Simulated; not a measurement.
The reference is an 8-atom supercell of HgTe in the zinc blende structure (space group F-43m, No. 216; a = 6.510 Å) at its relaxed geometry.

Method: PBEsol, PAW, cutoff 420 eV, scalar-relativistic without spin-orbit coupling.

Before the change:

| Quantity | Result |
|---|---|
| Mean distance from the defect site to its nearest host atoms | 2.82 Å |
| Pressure | 0.0 GPa |

One thing is altered: a neutral Te vacancy, atoms relaxed at fixed cell, starting from a slightly rattled geometry.

### Question
Predict the new mean distance from the defect site to its nearest host atoms, largest displacement of a host atom from its site in the perfect cell and pressure.

### Answer
The mean distance from the defect site to its nearest host atoms drops by 0.02 Å, from 2.82 Å to 2.80 Å; the largest displacement of a host atom from its site in the perfect cell comes out as 1.79 Å; the pressure goes from zero to -1.5 GPa. The nearly unchanged mean distance hides a strong, uneven distortion: one Hg neighbour moves far into the vacancy, while others move away from it.

The cell is small, so the values are those of an ordered compound at a high defect concentration; dilute-limit values will differ. All final runs are without spin polarisation. The defect cell is not spin-polarised.
